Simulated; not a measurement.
Starting geometry of a relaxation of a model of amorphous In24O37Ca, as a machine-learned potential (CHGNet) left it. It is a model cell: composition and starting density were chosen by hand, and all elements were melted together.

```
CELL_PARAMETERS angstrom
      9.58057     0.00000     0.00000
      0.00000     9.58057     0.00000
      0.00000     0.00000     9.58057
ATOMIC_POSITIONS crystal
  In 0.66229 0.40235 0.38635
  In 0.34234 0.29463 0.51475
  In 0.07713 0.98103 0.48090
  In 0.31406 0.08857 0.81209
  In 0.80848 0.50943 0.81496
  In 0.66804 0.90872 0.79941
  In 0.15552 0.64436 0.62802
  In 0.71483 0.04865 0.41739
  In 0.64604 0.76346 0.17846
  In 0.61964 0.25635 0.71036
  In 0.54071 0.10155 0.08982
  In 0.93150 0.13110 0.76771
  In 0.49992 0.61435 0.65250
  In 0.17963 0.26975 0.15108
  In 0.18961 0.40779 0.84247
  In 0.50528 0.45837 0.02367
  In 0.40049 0.90038 0.49242
  In 0.99627 0.77345 0.91281
  In 0.85083 0.23606 0.10733
  In 0.92926 0.56623 0.19163
  In 0.85217 0.72152 0.50329
  In 0.99729 0.36997 0.48088
  In 0.16409 0.94118 0.13846
  In 0.38505 0.76269 0.93301
  O  0.29590 0.41461 0.03441
  O  0.31558 0.60377 0.79761
  O  0.80356 0.65096 0.01909
  O  0.72951 0.06770 0.18692
  O  0.02453 0.59556 0.41732
  O  0.87217 0.94865 0.88533
  O  0.16345 0.42001 0.62092
  O  0.72474 0.69895 0.68311
  O  0.28173 0.06364 0.57948
  O  0.39257 0.28952 0.72877
  O  0.88250 0.90876 0.39828
  O  0.56576 0.87469 0.00707
  O  0.02023 0.57557 0.81374
  O  0.44916 0.64879 0.12805
  O  0.58797 0.47978 0.82260
  O  0.48274 0.47758 0.47885
  O  0.12584 0.19429 0.86013
  O  0.20942 0.89671 0.91473
  O  0.53684 0.10132 0.86466
  O  0.56878 0.88796 0.35715
  O  0.74102 0.62476 0.32203
  O  0.47079 0.83828 0.71768
  O  0.22311 0.88806 0.34201
  O  0.32495 0.10172 0.09917
  O  0.80100 0.28074 0.87771
  O  0.00619 0.39636 0.07127
  O  0.33151 0.69374 0.50836
  O  0.73317 0.06318 0.65020
  O  0.20935 0.35985 0.34984
  O  0.03244 0.10901 0.17599
  O  0.99418 0.16408 0.55946
  O  0.02839 0.82057 0.64146
  O  0.78377 0.40284 0.60136
  O  0.61192 0.32364 0.15202
  O  0.56472 0.20847 0.46787
  O  0.86016 0.35750 0.30695
  O  0.08783 0.72518 0.11732
  Ca 0.26126 0.61282 0.29446
```

Calculation: PBE, scalar-relativistic without spin-orbit coupling (plane waves to 420 eV, PAW). Sampling: the zone centre alone; Fermi-Dirac width 0.02 eV; no spin polarisation. The cell may change its shape at fixed volume.

Bonds are counted up to In-In 3.12 Å, In-O 2.86 Å, In-Ca 3.50 Å, O-O 1.58 Å, O-Ca 2.90 Å, Ca-Ca 3.87 Å. Two cations that share two anions don't count as bonded, nor two that share one unless they lie closer than In-In 3.04 Å, In-Ca 3.40 Å, Ca-Ca 3.77 Å.

Task: What does the relaxation do?

Result: The energy falls by 17 meV/atom in 19 steps, and the largest force component goes from 0.30 to 0.026 eV/Å. The run converged. Stress components of up to 0.4 GPa stay. Mean coordination at one set of cut-offs (metal atoms count anions alone where O, N, F or Cl are present): In 5.58 to 5.62, O 3.78 to 3.81, Ca 6.00 to 6.00.

Task: Which 6 atoms move most, and how (Å, apart from the cell's own change and a common shift)?

Result: 
| atom | dx | dy | dz |
|---|---|---|---|
| O27 | -0.52 | -0.69 | 0.05 |
| Ca62 | 0.36 | -0.60 | -0.03 |
| O61 | -0.55 | 0.25 | -0.18 |
| In18 | 0.15 | 0.17 | -0.40 |
| In15 | -0.13 | 0.21 | 0.20 |
| In16 | 0.26 | 0.12 | -0.03 |
